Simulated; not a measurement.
The parent structure is BP in the zinc blende structure (space group F-43m, No. 216).

```xyz
2
Lattice="0.0000 2.2742 2.2742 2.2742 0.0000 2.2742 2.2742 2.2742 0.0000" Properties=species:S:1:pos:R:3 pbc="T T T"
P      3.4114     3.4114     3.4114
B      0.0000     0.0000     0.0000
```

Level of theory: PBE, no spin-orbit coupling.

Before the change:

- Hole mass = 0.26, 0.26, 0.33 mₑ (at Γ)
- Smallest direct gap = 3.39 eV
- Band gap = 1.25 eV
- Width of the top valence band = 5.43 eV

Perturbation: an isotropic linear strain of +4.57 %; the atoms relax in the strained cell.

Problem. Predict the new hole mass, smallest direct gap, band gap and width of the top valence band.

Solution. The hole mass (degenerate bands, along [100]) becomes 0.27, 0.28, 0.28 mₑ (at Γ) (base: 0.26, 0.26, 0.33 mₑ (at Γ)); the smallest direct gap drops by 0.165 eV, from 3.39 eV to 3.23 eV; the band gap rises by 0.18 eV to 1.43 eV; the width of the top valence band shrinks by 0.74 eV (5.43 eV → 4.69 eV).

Effective masses come from finite differences of ±0.01 Å⁻¹. Whether these cells are dynamically stable was not tested.
